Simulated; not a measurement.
Base system: Mn₃GeN in the anti-perovskite structure (space group Pm-3m, No. 221; a = 3.7162 Å; ferromagnetic in a low-moment state, about 0.65 μB per Mn; an idealised cubic cell: the known compound is antiferromagnetic with larger moments, tetragonally distorted at room temperature and clearly less dense than this cell).

The values are results of PBEsol (plane waves to 420 eV, PAW, without spin-orbit coupling), not measurements.

Base values:

Density: 8.14 g/cm³
Magnetic state: ferromagnetic

The change: cell and atoms relaxed at a pressure of 0.7 GPa.

Problem. Estimate the effect on the density.

Solution. The density grows by 0.02 g/cm³ (8.14 g/cm³ → 8.16 g/cm³).

Problem. What does the calculation give for the magnetic state after the change?

Solution. The magnetic state stays ferromagnetic.

The magnetic state is the one reached from the starting moments; the real material's order can differ, and small cells can't hold many antiferromagnetic ones. Load acts through the strain it causes; cell and atoms are relaxed under it. Whether these cells are dynamically stable was not tested.

The program is a code for electronic structure.
